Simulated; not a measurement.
**ZnSe: strain tensor (xx, yy, zz, yz, xz, xy) = (−1.97, −1.53, −1.02, −0.16, +1.19, −0.88) %**

The reference is ZnSe in the zinc blende structure (space group F-43m, No. 216; a = 5.733 Å). Axes: x, y, z lie along the cube axes.

Now apply this change: the symmetric strain tensor [-0.0197 -0.0088 0.0118; -0.0088 -0.0153 -0.0016; 0.0118 -0.0016 -0.0102], atoms relaxed at fixed cell.

Computed with plane-wave PAW DFT at the PBE level (unnamed code 420 eV), no SOC, earlier PAW set. k-mesh 10×10×10 (Γ-centred); smearing 0.05 eV (Fermi–Dirac).

The volume per atom decreases by 1.05 Å³ (23.55 Å³ → 22.50 Å³) and the space group goes from F-43m (No. 216) to P1 (No. 1). The shortest interatomic distance shrinks by 0.045 Å (2.482 Å → 2.437 Å) and the energy goes up by 12 meV/atom. The pressure (mean of the normal stresses, compression positive) goes from zero to 2.86 GPa and the band gap goes up by 0.08 eV to 1.23 eV. The gap character stays direct at Γ and the electron mass (principal values) changes from 0.089 mₑ (at Γ) to 0.095, 0.099, 0.10 mₑ (at Γ). The hole mass (principal values) amounts to 0.091, 0.87, 1.6 mₑ (at Γ) and the valence-band top at Γ (three highest levels, from the VBM) becomes 0.00, -0.08, -0.19 eV (base: 0.00, 0.00, 0.00 eV). The valley order (the lowest conduction-band minima on the path, energy above the VBM, named in the base's zone) becomes Γ 1.23 eV; L along [11-1] 2.32 eV; L along [1-1-1] 2.43 eV; L along [111] 2.48 eV (base: Γ 1.15 eV; L along ⟨111⟩ 2.48 eV) and the largest internal atomic displacement amounts to 0.016 Å. The stress (xx, yy, zz, yz, xz, xy; compression positive) is (3.03, 2.87, 2.70, 0.13, -0.93, 0.69) GPa.

Final structure:

```
ZnSe
1.0
    0.00889     2.81806     2.83268
    2.84401    -0.02967     2.87124
    2.78496     2.79757     0.02938
Se Zn
1 1
Direct
  0.75087   0.74585   0.75359
  0.99913   0.00415   0.99641
```

Effective masses come from finite differences of ±0.01 Å⁻¹. One number stands for values within 4 % of each other. Whether these cells are dynamically stable was not tested. k-point labels follow each cell's own Brillouin zone.
